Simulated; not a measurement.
Cl interstitial in bcc W. All values below come from PBE, PAW (plane waves to 420 eV).

The input as run:

Input:
```yaml
crystal:
  lattice:
    - [9.55286799, 0.0, 0.0]
    - [0.0, 9.55286799, 0.0]
    - [0.0, 0.0, 9.55286799]
  atoms:
    - { symbol: W, position: [0.0, 0.0, 0.0] }
    - { symbol: W, position: [0.1666666667, 0.1666666667, 0.1666666667] }
    - { symbol: W, position: [0.0, 0.0, 0.3333333333] }
    - { symbol: W, position: [0.1666666667, 0.1666666667, 0.5] }
    - { symbol: W, position: [0.0, 0.0, 0.6666666667] }
    - { symbol: W, position: [0.1666666667, 0.1666666667, 0.8333333333] }
    - { symbol: W, position: [0.0, 0.3333333333, 0.0] }
    - { symbol: W, position: [0.1666666667, 0.5, 0.1666666667] }
    - { symbol: W, position: [0.0, 0.3333333333, 0.3333333333] }
    - { symbol: W, position: [0.1666666667, 0.5, 0.5] }
    - { symbol: W, position: [0.0, 0.3333333333, 0.6666666667] }
    - { symbol: W, position: [0.1666666667, 0.5, 0.8333333333] }
    - { symbol: W, position: [0.0, 0.6666666667, 0.0] }
    - { symbol: W, position: [0.1666666667, 0.8333333333, 0.1666666667] }
    - { symbol: W, position: [0.0, 0.6666666667, 0.3333333333] }
    - { symbol: W, position: [0.1666666667, 0.8333333333, 0.5] }
    - { symbol: W, position: [0.0, 0.6666666667, 0.6666666667] }
    - { symbol: W, position: [0.1666666667, 0.8333333333, 0.8333333333] }
    - { symbol: W, position: [0.3333333333, 0.0, 0.0] }
    - { symbol: W, position: [0.5, 0.1666666667, 0.1666666667] }
    - { symbol: W, position: [0.3333333333, 0.0, 0.3333333333] }
    - { symbol: W, position: [0.5, 0.1666666667, 0.5] }
    - { symbol: W, position: [0.3333333333, 0.0, 0.6666666667] }
    - { symbol: W, position: [0.5, 0.1666666667, 0.8333333333] }
    - { symbol: W, position: [0.3333333333, 0.3333333333, 0.0] }
    - { symbol: W, position: [0.5, 0.5, 0.1666666667] }
    - { symbol: W, position: [0.3333333333, 0.3333333333, 0.3333333333] }
    - { symbol: W, position: [0.5, 0.5, 0.5] }
    - { symbol: W, position: [0.3333333333, 0.3333333333, 0.6666666667] }
    - { symbol: W, position: [0.5, 0.5, 0.8333333333] }
    - { symbol: W, position: [0.3333333333, 0.6666666667, 0.0] }
    - { symbol: W, position: [0.5, 0.8333333333, 0.1666666667] }
    - { symbol: W, position: [0.3333333333, 0.6666666667, 0.3333333333] }
    - { symbol: W, position: [0.5, 0.8333333333, 0.5] }
    - { symbol: W, position: [0.3333333333, 0.6666666667, 0.6666666667] }
    - { symbol: W, position: [0.5, 0.8333333333, 0.8333333333] }
    - { symbol: W, position: [0.6666666667, 0.0, 0.0] }
    - { symbol: W, position: [0.8333333333, 0.1666666667, 0.1666666667] }
    - { symbol: W, position: [0.6666666667, 0.0, 0.3333333333] }
    - { symbol: W, position: [0.8333333333, 0.1666666667, 0.5] }
    - { symbol: W, position: [0.6666666667, 0.0, 0.6666666667] }
    - { symbol: W, position: [0.8333333333, 0.1666666667, 0.8333333333] }
    - { symbol: W, position: [0.6666666667, 0.3333333333, 0.0] }
    - { symbol: W, position: [0.8333333333, 0.5, 0.1666666667] }
    - { symbol: W, position: [0.6666666667, 0.3333333333, 0.3333333333] }
    - { symbol: W, position: [0.8333333333, 0.5, 0.5] }
    - { symbol: W, position: [0.6666666667, 0.3333333333, 0.6666666667] }
    - { symbol: W, position: [0.8333333333, 0.5, 0.8333333333] }
    - { symbol: W, position: [0.6666666667, 0.6666666667, 0.0] }
    - { symbol: W, position: [0.8333333333, 0.8333333333, 0.1666666667] }
    - { symbol: W, position: [0.6666666667, 0.6666666667, 0.3333333333] }
    - { symbol: W, position: [0.8333333333, 0.8333333333, 0.5] }
    - { symbol: W, position: [0.6666666667, 0.6666666667, 0.6666666667] }
    - { symbol: W, position: [0.8333333333, 0.8333333333, 0.8333333333] }
    - { symbol: Cl, position: [0.0, 0.083333, 0.166667] }
  host:
    repeats: [3, 3, 3]
    atoms:
      - { symbol: W, position: [0.0, 0.0, 0.0] }
      - { symbol: W, position: [0.5, 0.5, 0.5] }
basis:
  ecutwfc: 420
  ecutrho_ratio: 4
  xc_grid: 2
kpoints:
  mp_grid: { grid: [4, 4, 4], shift: [0.5, 0.5, 0.5] }
hamiltonian:
  xc: pbe
  dispersion: none
  pseudopotentials: { kind: paw }
scf:
  n_extra_bands: 86
  occupations: { method: fermi_dirac, width: 0.05 }
relax:
  f_tol: 0.02
  max_steps: 90
checkpoint:
  write: qp0m0.run
  write_every: 1000
output:
  forces: true
```

Log, shortened and rounded:

```
WARN the atoms were moved onto the symmetric positions of the space group found under crystal.symmetry.tolerance 1.0e-5 (fractional …
Relaxation: its limit of steps is 90 (relax.max_steps)
WARN dft: RAYON_NUM_THREADS=8 ignored (pool sized by the plan → 8); use --threads N
Pseudopotentials: kind: paw
Pseudopotential: W, paw, valence charge 14
Pseudopotential: Cl, paw, valence charge 7
Functional definition: PBE
Crystal: 55 atoms, lattice volume = 871.769 Å³
Basis set: ecut = 420 eV, 17071 PW (Γ), exchange–correlation on 128×128×128 points (8 copies of the dense FFT grid, shifted against one another)
Bands: 468, of which v1, the nominal top of the filled ones, is band 382 counted from 1 (381 counted from 0)
Symmetry: 8 space group operations
Space group: P-4m2 (ITA 115), of the structure as read, at distance tolerance 9.6e-5 Å
k-points: 6 of 64 (time reversal used)
Initial density: superposition of atomic densities (neutral atoms: chi_scale 0, normalization atom), corrected by the library's trained network
Initial wavefunctions: pseudopotential atomic-orbital guess
Eigensolver: davidson
Functional: x = pbe(κ = 0.804, μ = 0.219515), c = pbe(β = 0.066725)
SCF iter   1: F=—  HF=-561839.162165 eV  |F-HF|=—  |Δ(HF+E_count)|=         —  Δρ=1.79e-2  dr2=1.50e1  ethr=1.77e-3  ⟨swp⟩=6.7  Hψ=10748  notcnv=0  defer=161
all-band conjugate gradients solve this SCF's bands
preconditioner: auto → Kerker (q_TF=auto, 2.668 Å⁻¹)
SCF iter   2: F=—  HF=-561838.081092 eV  |F-HF|=—  |Δ(HF+E_count)|=    1.08e0  Δρ=9.78e-3  dr2=5.05e0  ethr=1.77e-3  ⟨swp⟩=2.0  Hψ=3281  notcnv=0  defer=163
SCF iter   3: F=—  HF=-561837.566020 eV  |F-HF|=—  |Δ(HF+E_count)|=   5.15e-1  Δρ=1.59e-3  dr2=6.26e-2  ethr=6.62e-4  ⟨swp⟩=2.3  Hψ=3750  notcnv=0  defer=204
SCF iter   4: F=—  HF=-561837.556769 eV  |F-HF|=—  |Δ(HF+E_count)|=   9.25e-3  Δρ=3.82e-4  dr2=4.29e-3  ethr=8.21e-6  ⟨swp⟩=2.0  Hψ=4748  notcnv=0  defer=286
SCF iter   5: F=—  HF=-561837.558519 eV  |F-HF|=—  |Δ(HF+E_count)|=   1.75e-3  Δρ=9.66e-5  dr2=2.70e-4  ethr=5.62e-7  ⟨swp⟩=2.0  Hψ=3710  notcnv=0  defer=286
SCF iter   6: F=—  HF=-561837.558486 eV  |F-HF|=—  |Δ(HF+E_count)|=   3.33e-5  Δρ=2.28e-5  dr2=1.16e-5  ethr=3.54e-8  ⟨swp⟩=2.0  Hψ=3554  notcnv=0  defer=286
SCF iter   7: F=-561837.558483 eV  HF=-561837.558484 eV  |F-HF|=5.80e-7  |Δ(HF+E_count)|=   1.64e-6  Δρ=4.38e-6  dr2=6.59e-7  ethr=1.31e-9  ⟨swp⟩=4.0  Hψ=7757  notcnv=0
SCF 1 converged in 7 iterations: F = -561837.558483 eV  dr2 = 6.59e-7
relax step   1: F+E_penalty+E_count = -561837.55848343 eV  Δ(F+E_penalty+E_count) = +0.000e0 eV  max|allowed force component| = 2.129e1 eV/Å  Δτ_max = 0.0000 Å  (7 SCF iters, dr2 threshold 1.00e-5 eV, accepted)
relax step   2: F+E_penalty+E_count = -561849.14332507 eV  Δ(F+E_penalty+E_count) = -1.158e1 eV  max|allowed force component| = 6.724e0 eV/Å  Δτ_max = 0.1967 Å  (6 SCF iters, dr2 threshold 1.00e-4 eV, accepted)
relax step   3: F+E_penalty+E_count = -561850.34023751 eV  Δ(F+E_penalty+E_count) = -1.197e0 eV  max|allowed force component| = 1.427e0 eV/Å  Δτ_max = 0.1765 Å  (6 SCF iters, dr2 threshold 1.00e-4 eV, accepted)
relax step   4: F+E_penalty+E_count = -561851.58339627 eV  Δ(F+E_penalty+E_count) = -1.243e0 eV  max|allowed force component| = 1.227e0 eV/Å  Δτ_max = 0.1593 Å  (6 SCF iters, dr2 threshold 1.00e-4 eV, accepted)
relax step   5: F+E_penalty+E_count = -561851.87857027 eV  Δ(F+E_penalty+E_count) = -2.952e-1 eV  max|allowed force component| = 2.469e-1 eV/Å  Δτ_max = 0.0803 Å  (6 SCF iters, dr2 threshold 9.42e-5 eV, accepted)
relax step   6: F+E_penalty+E_count = -561851.89115517 eV  Δ(F+E_penalty+E_count) = -1.258e-2 eV  max|allowed force component| = 2.223e-1 eV/Å  Δτ_max = 0.0354 Å  (6 SCF iters, dr2 threshold 3.81e-6 eV, accepted)
relax step   7: F+E_penalty+E_count = -561851.90354820 eV  Δ(F+E_penalty+E_count) = -1.239e-2 eV  max|allowed force component| = 5.445e-3 eV/Å  Δτ_max = 0.0126 Å  (6 SCF iters, dr2 threshold 3.09e-6 eV, accepted)
relax step   8: F+E_penalty+E_count = -561851.90354820 eV  Δ(F+E_penalty+E_count) = -1.048e-9 eV  max|allowed force component| = 5.444e-3 eV/Å  Δτ_max = 0.0000 Å  (6 SCF iters, accepted)
the relaxation is at rest under the 8 symmetry operations that the run kept from its start: a minimum is not shown …
SCF converged after 6 iterations
Stability not checked: this state was not tested for a lower state beside it, because too few of the mixer's solves of this state at the end of the SCF gave a …
Free energy (F): -561851.903548 eV
Harris-Foulkes:  -561851.903548 eV  (|F-HF|=1.16e-10)
Internal energy: -561851.664910 eV  (E = F + TS)
E sigma→0 (E₀):  -561851.784229 eV
Entropy (-TS):   -0.238638 eV (-4.339 meV/atom)
Fermi energy:    22.399899 eV
--- Per-component energies (eV) ---
  E_band       = -4468.159531
  E_kinetic    = 24498.331882
  E_local      = -32953.982056  (includes V_loc(G=0)·N_el)
  E_nonlocal   = 56.464747
  E_hartree    = 11855.833404
  E_xc         = -14533.779387
  E_vxc        = -13032.969093  (∫ρ·V_xc dr)
  E_paw        = -463035.624932  (= ΣΔE_a)
  E_vpaw       = -6747.668524  (= ΣTr[D̂ρ^β])
  E_aug_tail   = -0.003280  (compensation charges beyond the density's cutoff)
  E_ewald      = -87738.905289
  E_smearing   = -0.238638  (= −TS)
  E_closure    = 0.000000  (closes the sum)
  Σ components = -561851.903548   (vs F -561851.903548, Δ=0.00e0)
  [band-id]    e_kinetic+e_local+e_nonlocal+2·e_hartree+e_vxc+e_vpaw+e_augmentation_tail = -4468.159516   (vs E_band -4468.159531, Δ=1.43e-5)
--- Forces (eV/Å), atoms counted from 1 ---
  atom   1  W      0.00000000    -0.00456691    -0.00262161
  atom   2  W      0.00262161     0.00456691     0.00000000
  atom   3  W      0.00000000    -0.00456691     0.00262161
  atom   4  W     -0.00177152     0.00103590     0.00007253
  atom   5  W     -0.00000000    -0.00119600     0.00000000
  atom   6  W     -0.00177152     0.00103590    -0.00007253
  atom   7  W      0.00000000    -0.00323268     0.00174787
  atom   8  W      0.00018465     0.00019596     0.00000000
  atom   9  W      0.00000000    -0.00323268    -0.00174787
  atom  10  W      0.00322866     0.00343073     0.00218316
  atom  11  W      0.00000000    -0.00011814     0.00000000
  atom  12  W      0.00322866     0.00343073    -0.00218316
  atom  13  W     -0.00000000    -0.00019596    -0.00018465
  atom  14  W     -0.00174787     0.00323268     0.00000000
  atom  15  W     -0.00000000    -0.00019596     0.00018465
  atom  16  W      0.00544401     0.00339035    -0.00121368
  atom  17  W     -0.00000000    -0.00195800     0.00000000
  atom  18  W      0.00544401     0.00339035     0.00121368
  atom  19  W      0.00007253    -0.00103590     0.00177152
  atom  20  W      0.00000000     0.00119600     0.00000000
  atom  21  W      0.00007253    -0.00103590    -0.00177152
  atom  22  W      0.00000000    -0.00164170     0.00144532
  atom  23  W      0.00144532     0.00164170     0.00000000
  atom  24  W      0.00000000    -0.00164170    -0.00144532
  atom  25  W     -0.00121368    -0.00339035    -0.00544401
  atom  26  W      0.00000000     0.00195800     0.00000000
  atom  27  W     -0.00121368    -0.00339035     0.00544401
  atom  28  W      0.00000000     0.00177403     0.00070105
  atom  29  W      0.00050608    -0.00169915     0.00000000
  atom  30  W     -0.00000000     0.00177403    -0.00070105
  atom  31  W      0.00218316    -0.00343073    -0.00322866
  atom  32  W     -0.00000000     0.00011814     0.00000000
  atom  33  W      0.00218316    -0.00343073     0.00322866
  atom  34  W     -0.00000000     0.00169915     0.00050608
  atom  35  W      0.00070105    -0.00177403     0.00000000
  atom  36  W     -0.00000000     0.00169915    -0.00050608
  atom  37  W     -0.00007253    -0.00103590     0.00177152
  atom  38  W     -0.00262161     0.00456691     0.00000000
  atom  39  W     -0.00007253    -0.00103590    -0.00177152
  atom  40  W      0.00177152     0.00103590     0.00007253
  atom  41  W     -0.00144532     0.00164170     0.00000000
  atom  42  W      0.00177152     0.00103590    -0.00007253
  atom  43  W      0.00121368    -0.00339035    -0.00544401
  atom  44  W     -0.00018465     0.00019596     0.00000000
  atom  45  W      0.00121368    -0.00339035     0.00544401
  atom  46  W     -0.00322866     0.00343073     0.00218316
  atom  47  W     -0.00050608    -0.00169915    -0.00000000
  atom  48  W     -0.00322866     0.00343073    -0.00218316
  atom  49  W     -0.00218316    -0.00343073    -0.00322866
  atom  50  W      0.00174787     0.00323268    -0.00000000
  atom  51  W     -0.00218316    -0.00343073     0.00322866
  atom  52  W     -0.00544401     0.00339035    -0.00121368
  atom  53  W     -0.00070105    -0.00177403     0.00000000
  atom  54  W     -0.00544401     0.00339035     0.00121368
  atom  55  Cl     0.00000000     0.00000000     0.00000000
  max |Σ_I F_I| component: 7.81e-18 eV/Å
--- Band table ---
  band table: none
--- Relaxed structure (8 steps of the walk, 8 accepted, 0 SCFs on fresh bases) ---
  F+E_penalty+E_count = -561851.90354820 eV   max|allowed force component| = 5.444e-3 eV/Å
  atoms:
    - { symbol: W, position: [-3.17992e-19, -0.016746, -0.036866] }
    - { symbol: W, position: [0.203533, 0.183413, 0.166667] }
    - { symbol: W, position: [-3.17992e-19, -0.016746, 0.370199] }
    - { symbol: W, position: [0.170092, 0.168646, 0.501909] }
    - { symbol: W, position: [-3.17992e-19, -0.000683, 0.666667] }
    - { symbol: W, position: [0.170092, 0.168646, 0.831424] }
    - { symbol: W, position: [-3.17992e-19, 0.335062, -0.001846] }
    - { symbol: W, position: [0.166737, 0.501722, 0.166667] }
    - { symbol: W, position: [-3.17992e-19, 0.335062, 0.335179] }
    - { symbol: W, position: [0.166111, 0.499227, 0.500089] }
    - { symbol: W, position: [-3.17992e-19, 0.332376, 0.666667] }
    - { symbol: W, position: [0.166111, 0.499227, 0.833244] }
    - { symbol: W, position: [-3.17992e-19, 0.664945, -7.04336e-05] }
    - { symbol: W, position: [0.168512, 0.831604, 0.166667] }
    - { symbol: W, position: [-3.17992e-19, 0.664945, 0.333404] }
    - { symbol: W, position: [0.171882, 0.826777, 0.505308] }
    - { symbol: W, position: [-3.17992e-19, 0.663168, 0.666667] }
    - { symbol: W, position: [0.171882, 0.826777, 0.828025] }
    - { symbol: W, position: [0.335242, -0.001980, -0.003426] }
    - { symbol: W, position: [0.5, 0.167350, 0.166667] }
    - { symbol: W, position: [0.335242, -0.001980, 0.336759] }
    - { symbol: W, position: [0.5, 0.167268, 0.501174] }
    - { symbol: W, position: [0.334507, -0.000601, 0.666667] }
    - { symbol: W, position: [0.5, 0.167268, 0.832160] }
    - { symbol: W, position: [0.338642, 0.339890, -0.005215] }
    - { symbol: W, position: [0.5, 0.503499, 0.166667] }
    - { symbol: W, position: [0.338642, 0.339890, 0.338549] }
    - { symbol: W, position: [0.5, 0.502622, 0.501802] }
    - { symbol: W, position: [0.333709, 0.333696, 0.666667] }
    - { symbol: W, position: [0.5, 0.502622, 0.831531] }
    - { symbol: W, position: [0.333422, 0.667440, 0.000555] }
    - { symbol: W, position: [0.5, 0.834291, 0.166667] }
    - { symbol: W, position: [0.333422, 0.667440, 0.332778] }
    - { symbol: W, position: [0.5, 0.832971, 0.500375] }
    - { symbol: W, position: [0.335135, 0.664045, 0.666667] }
    - { symbol: W, position: [0.5, 0.832971, 0.832958] }
    - { symbol: W, position: [0.664758, -0.001980, -0.003426] }
    - { symbol: W, position: [0.796467, 0.183413, 0.166667] }
    - { symbol: W, position: [0.664758, -0.001980, 0.336759] }
    - { symbol: W, position: [0.829908, 0.168646, 0.501909] }
    - { symbol: W, position: [0.665493, -0.000601, 0.666667] }
    - { symbol: W, position: [0.829908, 0.168646, 0.831424] }
    - { symbol: W, position: [0.661358, 0.339890, -0.005215] }
    - { symbol: W, position: [0.833263, 0.501722, 0.166667] }
    - { symbol: W, position: [0.661358, 0.339890, 0.338549] }
    - { symbol: W, position: [0.833889, 0.499227, 0.500089] }
    - { symbol: W, position: [0.666291, 0.333696, 0.666667] }
    - { symbol: W, position: [0.833889, 0.499227, 0.833244] }
    - { symbol: W, position: [0.666578, 0.667440, 0.000555] }
    - { symbol: W, position: [0.831488, 0.831604, 0.166667] }
    - { symbol: W, position: [0.666578, 0.667440, 0.332778] }
    - { symbol: W, position: [0.828118, 0.826777, 0.505308] }
    - { symbol: W, position: [0.664865, 0.664045, 0.666667] }
    - { symbol: W, position: [0.828118, 0.826777, 0.828025] }
    - { symbol: Cl, position: [-3.17992e-19, 0.083333, 0.166667] }
```
